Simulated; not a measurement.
## ZnTe under a change: x(Cd) = 0.75, 8 atoms, P-4m2

Base system: ZnTe in the zinc blende structure (space group F-43m, No. 216; a = 6.066 Å).

The other end (x = 1) is CdTe in the zinc blende structure (space group F-43m, No. 216): 34.16 Å³/atom, gap 0.65 eV.

Perturbation: Cd replaces 75.0 % of the Zn, ordered in a cell of 8 atoms (starting symmetry P-4m2) and fully relaxed.

Method: PBEsol, PAW, 420 eV (spin-orbit coupling left out). Settings: 7×7×3 k-points, 0.05 eV Fermi–Dirac smearing, for the changed cell.

| quantity | base | changed | shift |
|---|---|---|---|
| volume per atom | 27.90 Å³ | 32.51 Å³ | +4.61 Å³ |
| shortest interatomic distance | 2.627 Å | 2.662 Å | +0.035 Å |
| band gap | 1.24 eV | 0.72 eV | -0.52 eV |
| gap character (in this cell's own zone, which can be folded) | direct at Γ | direct at Γ | – |
| electron mass | 0.083 mₑ (at Γ) | 0.065 mₑ along c, 0.059 mₑ across (at Γ) | – |
| valence-band top at Γ (three highest levels, from the VBM) | 0.00, 0.00, 0.00 eV | 0.00, 0.00, -0.08 eV | – |
| mixing energy | – | +9 meV/atom | – |
| deviation of the volume from the linear (Vegard-type) interpolation | – | -0.3 % | – |
| bowing parameter b of this ordering, from Eg = [1−x] Eg[0] + x Eg[1] − b x [1−x] | – | 0.4 eV | – |
| mean first-shell distances | – | Zn–Te 2.662 Å (end compound 2.627 Å), Cd–Te 2.800 Å (end compound 2.810 Å) | – |

Final structure:

```
CELL_PARAMETERS angstrom
      4.50213     0.00000     0.00000
      0.00000     4.50213     0.00000
      0.00000     0.00000    12.83039
ATOMIC_POSITIONS crystal
  Te 0.50000 0.00000 0.37038
  Te 0.00000 0.50000 0.11068
  Te 0.50000 0.00000 0.88932
  Te 0.00000 0.50000 0.62962
  Cd 0.00000 0.00000 0.75918
  Cd 0.50000 0.50000 0.50000
  Cd 0.00000 0.00000 0.24082
  Zn 0.50000 0.50000 0.00000
```

Each cell is one ordered arrangement of few atoms, which overstates ordering effects compared with a random alloy. With Te present, leaving out spin-orbit coupling can change the band edges. Effective masses come from finite differences of ±0.01 Å⁻¹. Stability against distortions was not tested. k-point labels follow each cell's own Brillouin zone.
